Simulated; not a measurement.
Consider the energy of the reaction as written. Reaction: 36 cell B + C (graphite) + 1/2 H2 (gas) → cell A + S (Fddd). Negative: the products are lower in energy.

Cell A: a layer of WS2 (P6₃/mmc), 109 atoms, hexagonal cell of 18.92 Å (310.2 Å²), symmetry P3m1 within 0.02 Å, 3.9 Å thick under 16 Å of vacuum, in-plane vectors held at the crystal's; planes from bottom to top: S36 | W36 | CS35 | H; added, foreign or displaced atoms, above the top plane and within the planes: CH bound through C to 3 W at 2.12 Å; spin state with PBE: no moments, though the number of electrons is odd, so levels are part-filled alike in both spins, k-point mesh 2×2×1.
```
CELL_PARAMETERS angstrom
     18.92470     0.00000     0.00000
     -9.46235    16.38927     0.00000
      0.00000     0.00000    19.42036
ATOMIC_POSITIONS crystal
  W  0.00012 0.00019 0.48871
  S  0.11183 0.05644 0.56962
  S  0.11099 0.05562 0.40722
  W  0.00014 0.16674 0.48861
  S  0.11195 0.22264 0.56942
  S  0.11099 0.22216 0.40708
  W  0.00012 0.33327 0.48871
  S  0.11183 0.38872 0.56962
  S  0.11099 0.38871 0.40722
  W  0.99993 0.49985 0.48865
  S  0.11123 0.55540 0.56975
  S  0.11101 0.55545 0.40737
  W  0.99991 0.66662 0.48859
  S  0.11111 0.72222 0.56978
  S  0.11111 0.72222 0.40741
  W  0.99993 0.83341 0.48865
  S  0.11123 0.88917 0.56975
  S  0.11101 0.88890 0.40737
  W  0.16678 0.00025 0.48838
  S  0.27828 0.05655 0.56925
  S  0.27754 0.05507 0.40673
  W  0.16748 0.16733 0.48795
  S  0.28079 0.22544 0.56811
  S  0.27734 0.22152 0.40556
  W  0.16748 0.33348 0.48795
  S  0.28079 0.38868 0.56811
  S  0.27734 0.38915 0.40556
  W  0.16678 0.49986 0.48838
  S  0.27828 0.55506 0.56925
  S  0.27754 0.55580 0.40673
  W  0.16671 0.66662 0.48859
  S  0.27794 0.72210 0.56975
  S  0.27788 0.72232 0.40737
  W  0.16671 0.83342 0.48859
  S  0.27794 0.88917 0.56975
  S  0.27788 0.88890 0.40737
  W  0.33347 0.00025 0.48838
  S  0.44461 0.05644 0.56962
  S  0.44463 0.05562 0.40722
  W  0.33345 0.16690 0.48714
  S  0.44465 0.22544 0.56811
  S  0.44418 0.22152 0.40556
  W  0.33622 0.33477 0.48511
  S  0.44444 0.38889 0.40084
  W  0.33345 0.49989 0.48714
  S  0.44465 0.55254 0.56811
  S  0.44418 0.55600 0.40556
  W  0.33347 0.66655 0.48838
  S  0.44461 0.72151 0.56962
  S  0.44463 0.72234 0.40722
  W  0.33348 0.83341 0.48865
  S  0.44458 0.88896 0.56992
  S  0.44466 0.88900 0.40749
  W  0.50006 0.00019 0.48871
  S  0.61114 0.05571 0.56998
  S  0.61117 0.05557 0.40744
  W  0.49985 0.16733 0.48795
  S  0.61069 0.22264 0.56942
  S  0.61117 0.22216 0.40708
  W  0.49856 0.33477 0.48511
  S  0.60789 0.38868 0.56811
  S  0.61181 0.38915 0.40556
  W  0.49856 0.49712 0.48511
  S  0.60789 0.55254 0.56811
  S  0.61181 0.55600 0.40556
  W  0.49985 0.66586 0.48795
  S  0.61069 0.72139 0.56942
  S  0.61117 0.72234 0.40708
  W  0.50006 0.83321 0.48871
  S  0.61114 0.88876 0.56998
  S  0.61117 0.88893 0.40744
  W  0.66670 0.00001 0.48877
  S  0.77778 0.05556 0.57007
  S  0.77778 0.05556 0.40747
  W  0.66659 0.16674 0.48861
  S  0.77762 0.22219 0.56998
  S  0.77777 0.22216 0.40744
  W  0.66601 0.33348 0.48795
  S  0.77689 0.38872 0.56962
  S  0.77772 0.38871 0.40722
  W  0.66644 0.49989 0.48714
  S  0.77678 0.55506 0.56925
  S  0.77826 0.55580 0.40673
  W  0.66601 0.66586 0.48795
  S  0.77689 0.72151 0.56962
  S  0.77772 0.72234 0.40722
  W  0.66659 0.83319 0.48861
  S  0.77762 0.88876 0.56998
  S  0.77777 0.88893 0.40744
  W  0.83332 0.00001 0.48877
  S  0.94457 0.05571 0.56998
  S  0.94440 0.05557 0.40744
  W  0.83332 0.16664 0.48877
  S  0.94457 0.22219 0.56998
  S  0.94440 0.22216 0.40744
  W  0.83314 0.33327 0.48871
  S  0.94438 0.38875 0.56992
  S  0.94434 0.38868 0.40749
  W  0.83308 0.49986 0.48838
  S  0.94416 0.55540 0.56975
  S  0.94444 0.55545 0.40737
  W  0.83308 0.66655 0.48838
  S  0.94416 0.72210 0.56975
  S  0.94444 0.72232 0.40737
  W  0.83314 0.83321 0.48871
  S  0.94438 0.88896 0.56992
  S  0.94434 0.88900 0.40749
  C  0.44444 0.38889 0.54503
  H  0.44444 0.38889 0.60131
```

Cell B: a layer of WS2 (P6₃/mmc), 3 atoms, hexagonal cell of 3.15 Å (8.6 Å²), symmetry P-6m2 within 0.02 Å, 3.2 Å thick under 16 Å of vacuum, in-plane vectors held at the crystal's; planes from bottom to top: S | W | S; all atoms within 0.5 Å of the crystal's sites, in a cell too small to show a reconstruction; spin state with PBE: run without spin, k-point mesh 11×11×1.
```yaml
crystal:
  lattice:
    - [3.15412, 0.00000, 0.00000]
    - [-1.57706, 2.73154, 0.00000]
    - [0.00000, 0.00000, 18.96513]
  atoms:
    - { symbol: W, position: [0.00000, 0.00000, 0.50000] }
    - { symbol: S, position: [0.66667, 0.33333, 0.58320] }
    - { symbol: S, position: [0.66667, 0.33333, 0.41680] }
```

Reference: S (Fddd), 32 atoms in the cell, k-point mesh 4×4×4 on the run's own vectors. Conventional cell: a = 10.321 Å, b = 12.692 Å, c = 24.375 Å, α = 90.00°, β = 90.00°, γ = 90.00°.

Reference: C (graphite, P6₃/mmc), 4 atoms in the cell, k-point mesh 18×18×6 on the run's own vectors. Conventional cell: a = 2.4650 Å, b = 2.4650 Å, c = 6.7419 Å, α = 90.00°, β = 90.00°, γ = 120.00°.

Reference: an isolated H2 molecule (singlet) in a box of 11 × 11 × 13 Å.

Computed with an electronic-structure code (plane waves, PAW), the program's default PAW set, cutoff 500 eV. The structures are at rest with PBE+D3(BJ), within the held lattices; other levels are single points on them. Neutral cells; Fermi-Dirac smearing of at most 0.05 eV in the solids, energies taken to zero width. The lattices are those relaxed with PBE+D3(BJ), so at other levels the solids can be strained, which adds to the spread. Larger cells are relaxed from a start prepared with the learned potential CHGNet, on a coarser mesh till forces fall under 0.03 eV/Å, which some starts already meet. A dispersion term (D3(BJ), or D4 for r2SCAN) was computed beside these levels and is taken off wherever the name lacks it. The PAW files were made for PBE and serve at the other functionals too. Space groups of crystals are read within 0.01 Å. No zero-point or thermal terms. Cells are local rest points, mostly with their start's symmetry. The runs are scalar-relativistic, without spin-orbit coupling. No Hubbard U is applied. Values are for these cell sizes. The cells' k-point meshes differ in density, so the last digit is unsettled. Cell A has symmetry P3m1 within 0.02 Å and got no random move, so less symmetric positions, which may lie lower, weren't tried.

Task: What value does r2SCAN+D4 give?

Result: 2.57 eV, for 36 cell B + C (graphite) + 1/2 H2 (gas) → cell A + S (Fddd).

Task: What value does r2SCAN give without the D4 term, and how far do the two part?

Result: 
```
Functional  value (eV)  less r2SCAN+D4
----------  ----------  --------------
r2SCAN            2.53           -0.04
```

The two differ only by the D4 term, taken on the same structures, so dispersion adds just 0.04 eV to this reaction energy.

The program is a first-principles code.
